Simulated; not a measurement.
The starting structures come from a database of crystals and need not be the phases stable at ambient conditions.

Data:

```yaml
crystal:
  lattice:
    - [4.84693, 0.00000, 0.00000]
    - [0.00000, 7.08994, 0.00000]
    - [0.00000, 0.00000, 4.98540]
  atoms:
    - { symbol: Al, position: [0.74785, 0.39040, 0.03051] }
    - { symbol: Al, position: [0.25215, 0.60960, 0.96949] }
    - { symbol: Al, position: [0.75215, 0.10960, 0.53051] }
    - { symbol: Al, position: [0.24785, 0.89040, 0.46949] }
    - { symbol: Al, position: [0.75215, 0.89040, 0.96949] }
    - { symbol: Al, position: [0.24785, 0.10960, 0.03051] }
    - { symbol: Al, position: [0.74785, 0.60960, 0.46949] }
    - { symbol: Al, position: [0.25215, 0.39040, 0.53051] }
    - { symbol: O, position: [0.89298, 0.65400, 0.10198] }
    - { symbol: O, position: [0.10702, 0.34600, 0.89802] }
    - { symbol: O, position: [0.60702, 0.84600, 0.60198] }
    - { symbol: O, position: [0.39298, 0.15400, 0.39802] }
    - { symbol: O, position: [0.60702, 0.15400, 0.89802] }
    - { symbol: O, position: [0.39298, 0.84600, 0.10198] }
    - { symbol: O, position: [0.89298, 0.34600, 0.39802] }
    - { symbol: O, position: [0.10702, 0.65400, 0.60198] }
    - { symbol: O, position: [0.95060, 0.00000, 0.25000] }
    - { symbol: O, position: [0.04940, 0.00000, 0.75000] }
    - { symbol: O, position: [0.54940, 0.50000, 0.75000] }
    - { symbol: O, position: [0.45060, 0.50000, 0.25000] }
```

Space group of this cell: Pbcn. The cell is taken as given; by r2SCAN its mean pressure is -7.3 GPa.

These are r2SCAN (plane waves, PAW) values and carry that method's errors.

The current runs along the normal of the first two printed vectors; no spin-orbit coupling. Scaled by the factor s: all lengths (ions clamped). The meshes follow the cell: 6×6×6 and 6×6 across at s = 0.98, 6×4×6 and 6×4 across at s = 1.00, 6×4×6 and 6×4 across at s = 1.02.

```tsv
s	mean pressure (GPa)	slowest mid-gap decay constant κ (1/Å)
0.98	8.6	?
1.00	-7.3	0.376
1.02	-19.5	0.346
```

### Question
Take the slope of the slowest mid-gap decay constant κ against ln s from the two given rows, extrapolate to s = 0.98, and say what the run there gives.

### Answer
Slope = (0.346 − 0.376) / ln 1.02 = -1.51 1/Å. The line gives 0.376 + (-1.51) × ln 0.98 = 0.407 1/Å. The run gives 0.407 1/Å, as the line does.
